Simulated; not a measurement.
# Point defect Sn_Ge in rutile GeO2

Calculation: PBE, PAW (plane waves to 420 eV). A 2×2×3 supercell of 72 sites was used; the energies come from a 2×2×2 shifted sampling of its zone. Site at the start: the Ge site. Finite-size correction: monopole term and site-potential alignment. Dielectric constants: PBE linear response of the host. A cell of this size leaves errors of a few tenths of an eV.  Spin–orbit coupling is left out. Each state is the lowest found from its start.

| charge | moment (μB) | largest move off a lattice site (Å) | image correction with alignment (eV) |
|---|---|---|---|
| +1* | 0.9 | 0.13 | – |
| 0 | not spin-polarised | 0.13 | 0.00 |
| −1* | quenched | 0.13 | – |

* At this level the carrier isn't localised at the defect: at charge +1 holes occupy the valence band; at charge −1 electrons occupy the conduction band. Such a state is shallow or no state of the defect, and this cell gives it no level.

Starting moments that weren't kept: charge −1 began with 1 μB and ended with 0.0.

Flagged in the runs: a host whose relaxation on this sampling wasn't shown to rest.

All states together cost about 90 core-minutes (a rough figure).
